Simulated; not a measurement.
Terminations of the (201) face of tetragonal WSi2 against the chemical potential of W. Δμ(W) runs from -1.02 eV (Si-rich) to 0 (W-rich), a span set by the bulk's formation energy; reservoirs: silicon, bcc W. Values are surface energies in J/m², without vibrational terms. Labels give the top and bottom planes; other terminations than these are not in the comparison.

Method: PBE (plane waves to 420 eV, PAW).

Terminations: Si / Si (stoichiometric); W / W (excess 1 W).

Q: Which termination is lowest at each limit, and at what surface energy?

A: Si-rich: W / W (excess 1 W), 2.96 J/m²; W-rich: W / W (excess 1 W), 2.81 J/m².
